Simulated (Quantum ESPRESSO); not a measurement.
# Quantum ESPRESSO run on CdI₂ (P-3m1, 18 atoms in the cell): self-consistent single point

Method of the run: PBE, GBRV 1.5 ultrasoft (PBE) pseudopotentials (plane waves; Quantum ESPRESSO).

This input was run:

```fortran
&control
    calculation = 'scf'
    prefix = 'pwscf'
    outdir = './work'
    pseudo_dir = './'
    tprnfor = .true.
    tstress = .true.
/
&system
    ibrav = 0
    nat = 18
    ntyp = 2
    ecutwfc = 40
    ecutrho = 200
    occupations = 'smearing'
    smearing = 'fermi-dirac'
    degauss = 0.0036749
/
&electrons
    conv_thr = 1.0e-11
    mixing_beta = 0.3
/
ATOMIC_SPECIES
Cd   112.4140  cd_pbe_v1.uspp.F.UPF
I    126.9045  i_pbe_v1.uspp.F.UPF
CELL_PARAMETERS angstrom
   4.2592721422     0.0000000000     0.0000000000
  -2.1296360711     3.6886378768     0.0000000000
   0.0000000000     0.0000000000    43.0670140000
ATOMIC_POSITIONS crystal
Cd    0.3333333333    0.6666666667    0.2500000000
Cd    0.6666666667    0.3333333333    0.7500000000
Cd    0.0000000000    0.0000000000    0.4167000000
Cd    0.0000000000    0.0000000000    0.5833000000
Cd    0.0000000000    0.0000000000    0.0834000000
Cd    0.0000000000    0.0000000000    0.9166000000
I     0.6666666667    0.3333333333    0.3771000000
I     0.3333333333    0.6666666667    0.6229000000
I     0.3333333333    0.6666666667    0.1231000000
I     0.6666666667    0.3333333333    0.8769000000
I     0.3333333333    0.6666666667    0.9564000000
I     0.6666666667    0.3333333333    0.0436000000
I     0.6666666667    0.3333333333    0.5437000000
I     0.3333333333    0.6666666667    0.4563000000
I     0.3333333333    0.6666666667    0.7897000000
I     0.6666666667    0.3333333333    0.2103000000
I     0.0000000000    0.0000000000    0.7104000000
I     0.0000000000    0.0000000000    0.2896000000
K_POINTS automatic
5 5 1  0 0 0
```

Log, with long lists cut:

```
     Message from routine setup:
     using ibrav=0 with symmetry is DISCOURAGED, use correct ibrav instead
     G-vector sticks info
     --------------------
     sticks:   dense  smooth     PW     G-vecs:    dense   smooth      PW
     Sum         889     721    199               217867   156039   24099

     bravais-lattice index     =            0
     lattice parameter (alat)  =       8.0489  a.u.
     unit-cell volume          =    4566.0722 (a.u.)^3
     number of atoms/cell      =           18
     number of atomic types    =            2
     number of electrons       =       156.00
     number of Kohn-Sham states=           94
     kinetic-energy cutoff     =      40.0000  Ry
     charge density cutoff     =     200.0000  Ry
     scf convergence threshold =      1.0E-11
     mixing beta               =       0.3000
     number of iterations used =            8  plain     mixing
     Exchange-correlation= SLA  PW   PBE  PBE
                           (   1   4   3   4   0   0   0)

     crystal axes: (cart. coord. in units of alat)
               a(1) = (   1.000000   0.000000   0.000000 )
               a(2) = (  -0.500000   0.866025   0.000000 )
               a(3) = (   0.000000   0.000000  10.111355 )

     reciprocal axes: (cart. coord. in units 2 pi/alat)
               b(1) = (  1.000000  0.577350 -0.000000 )
               b(2) = (  0.000000  1.154701  0.000000 )
               b(3) = (  0.000000 -0.000000  0.098899 )

     ./cd_pbe_v1.uspp.F.UPF
     Pseudo is Ultrasoft + core correction, Zval = 12.0
     Using radial grid of  889 points,  6 beta functions with:
     Q(r) pseudized with  6 coefficients,  rinner =    1.000   1.000   1.000
                                                       1.000   1.000

     ./i_pbe_v1.uspp.F.UPF
     Pseudo is Ultrasoft + core correction, Zval =  7.0
     Using radial grid of  893 points,  6 beta functions with:
   [... lines left out ...]
        14        I      tau(  14) = (  -0.0000000   0.5773503   4.6138114  )
        15        I      tau(  15) = (  -0.0000000   0.5773503   7.9849373  )
        16        I      tau(  16) = (   0.5000000   0.2886751   2.1264180  )
        17        I      tau(  17) = (   0.0000000   0.0000000   7.1831068  )
        18        I      tau(  18) = (   0.0000000   0.0000000   2.9282485  )

     number of k points=     5  Fermi-Dirac smearing, width (Ry)=  0.0037
                       cart. coord. in units 2pi/alat
        k(    1) = (   0.0000000   0.0000000   0.0000000), wk =   0.0800000
        k(    2) = (   0.0000000   0.2309401   0.0000000), wk =   0.4800000
        k(    3) = (   0.0000000   0.4618802   0.0000000), wk =   0.4800000
        k(    4) = (   0.2000000   0.3464102   0.0000000), wk =   0.4800000
        k(    5) = (   0.2000000   0.5773503   0.0000000), wk =   0.4800000

     Dense  grid:   217867 G-vectors     FFT dimensions: (  40,  40, 375)

     Smooth grid:   156039 G-vectors     FFT dimensions: (  36,  36, 360)

     Initial potential from superposition of free atoms

     starting charge     152.9985, renormalised to     156.0000

     negative rho (up, down):  1.383E-01 0.000E+00
     Self-consistent Calculation

     iteration #  1     ecut=    40.00 Ry     beta= 0.30
     Davidson diagonalization with overlap
     ethr =  1.00E-02,  avg # of iterations =  3.2

     Threshold (ethr) on eigenvalues was too large:
     Diagonalizing with lowered threshold

     Davidson diagonalization with overlap
     c_bands:  2 eigenvalues not converged
     ethr =  8.90E-05,  avg # of iterations =  7.8

     negative rho (up, down):  1.375E-01 0.000E+00

     total energy              =   -1476.90758056 Ry
     estimated scf accuracy    <       0.16285260 Ry

     iteration #  2     ecut=    40.00 Ry     beta= 0.30
     Davidson diagonalization with overlap
     ethr =  1.04E-04,  avg # of iterations =  3.0

     negative rho (up, down):  1.378E-01 0.000E+00

     total energy              =   -1476.91283907 Ry
     estimated scf accuracy    <       0.03997516 Ry

     iteration #  3     ecut=    40.00 Ry     beta= 0.30
     Davidson diagonalization with overlap
     ethr =  2.56E-05,  avg # of iterations =  6.6

     negative rho (up, down):  1.387E-01 0.000E+00

     total energy              =   -1476.91860904 Ry
     estimated scf accuracy    <       0.00706501 Ry

   [... 10 blocks of this kind left out ...]

     iteration # 14     ecut=    40.00 Ry     beta= 0.30
     Davidson diagonalization with overlap
     ethr =  1.00E-13,  avg # of iterations =  3.2

     negative rho (up, down):  1.391E-01 0.000E+00

     total energy              =   -1476.91930005 Ry
     estimated scf accuracy    <          2.8E-11 Ry

     iteration # 15     ecut=    40.00 Ry     beta= 0.30
     Davidson diagonalization with overlap
     ethr =  1.00E-13,  avg # of iterations =  2.0

     negative rho (up, down):  1.392E-01 0.000E+00
     End of self-consistent calculation

          k = 0.0000 0.0000 0.0000 ( 19417 PWs)   bands (ev):

    -8.5065  -8.4842  -8.4760  -8.4373  -8.4337  -8.4016  -8.0063  -7.9704
    -7.9681  -7.9102  -7.9092  -7.8784  -4.0189  -4.0189  -4.0188  -4.0188
    -4.0099  -4.0099  -4.0099  -4.0099  -3.9946  -3.9946  -3.9946  -3.9946
    -3.8978  -3.8947  -3.8877  -3.8875  -3.8751  -3.8720  -3.8197  -3.8197
    -3.8197  -3.8197  -3.8117  -3.8117  -3.8117  -3.8117  -3.7984  -3.7984
    -3.7983  -3.7983  -0.0412   0.0614   0.0616   0.3103   0.3127   0.4778
     2.1427   2.4229   2.4242   2.9490   2.9516   3.1366   3.1366   3.1526
     3.1526   3.1620   3.1620   3.1881   3.1881   3.1938   3.1938   3.2178
     3.2178   3.2284   3.4315   3.4315   3.4570   3.4570   3.4602   3.4602
     3.4946   3.4946   3.4973   3.4973   3.5198   3.5198   6.0239   6.2823
     6.2859   6.7467   6.7499   6.9704   7.9937   8.0009   8.0170   8.0204
     8.0378   8.0398   9.7203   9.7217   9.7447   9.7492

          k = 0.0000 0.2309 0.0000 ( 19426 PWs)   bands (ev):

    -8.3276  -8.3076  -8.2991  -8.2660  -8.2619  -8.2327  -7.9525  -7.9223
    -7.9189  -7.8740  -7.8716  -7.8458  -3.9949  -3.9947  -3.9860  -3.9860
    -3.9709  -3.9707  -3.9453  -3.9403  -3.9334  -3.9327  -3.9214  -3.9160
    -3.8599  -3.8579  -3.8506  -3.8506  -3.8378  -3.8358  -3.8262  -3.8251
    -3.8176  -3.8175  -3.8115  -3.8114  -3.8047  -3.8036  -3.8035  -3.8034
    -3.7902  -3.7901   0.0731   0.1248   0.1380   0.2445   0.2623   0.3221
     1.8037   1.8251   1.8898   1.9170   2.0231   2.0705   2.4121   2.4207
     2.4570   2.4778   2.5290   2.5496   2.6819   2.6850   2.7037   2.7231
     2.7477   2.7690   2.7926   2.8370   2.9129   3.1297   3.1998   3.2947
     3.3788   3.4010   3.4302   3.4644   3.4895   3.5103   6.7921   6.7986
     6.8755   6.8805   6.9594   6.9704   8.5431   8.6050   8.7070   8.8271
     8.9154   8.9713   9.6209   9.6336   9.6977   9.7680

   [... 3 blocks of this kind left out ...]

     the Fermi energy is     4.7200 ev

!    total energy              =   -1476.91930005 Ry
     estimated scf accuracy    <          8.6E-12 Ry
   [... lines left out ...]
     atom    7 type  2   force =    -0.00000000   -0.00000000   -0.00755851
     atom    8 type  2   force =    -0.00000000   -0.00000000    0.00755851
     atom    9 type  2   force =    -0.00000000   -0.00000000    0.00655452
     atom   10 type  2   force =    -0.00000000   -0.00000000   -0.00655452
     atom   11 type  2   force =     0.00000000    0.00000000    0.00604269
     atom   12 type  2   force =     0.00000000    0.00000000   -0.00604269
     atom   13 type  2   force =    -0.00000000   -0.00000000   -0.00756321
     atom   14 type  2   force =    -0.00000000   -0.00000000    0.00756321
     atom   15 type  2   force =     0.00000000    0.00000000    0.00685951
     atom   16 type  2   force =     0.00000000    0.00000000   -0.00685951
     atom   17 type  2   force =    -0.00000000   -0.00000000   -0.00741973
     atom   18 type  2   force =     0.00000000    0.00000000    0.00741973

     Total force =     0.024349     Total SCF correction =     0.000005

     negative rho (up, down):  1.392E-01 0.000E+00
          total   stress  (Ry/bohr**3)                   (kbar)     P=       13.93
   0.00009983   0.00000000  -0.00000000           14.68        0.00       -0.00
   0.00000000   0.00009983  -0.00000000            0.00       14.68       -0.00
  -0.00000000  -0.00000000   0.00008452           -0.00       -0.00       12.43

   JOB DONE.
```

The run converged in 15 iterations.

The starting cell comes from a database of computed structures (which also holds hypothetical and non-ambient phases and stackings), without a prior relaxation at this level. Its lattice was rescaled by a random factor within 2.5 % of one. Spin-orbit coupling is off.

Cost on one core of a shared machine: roughly 9 min.
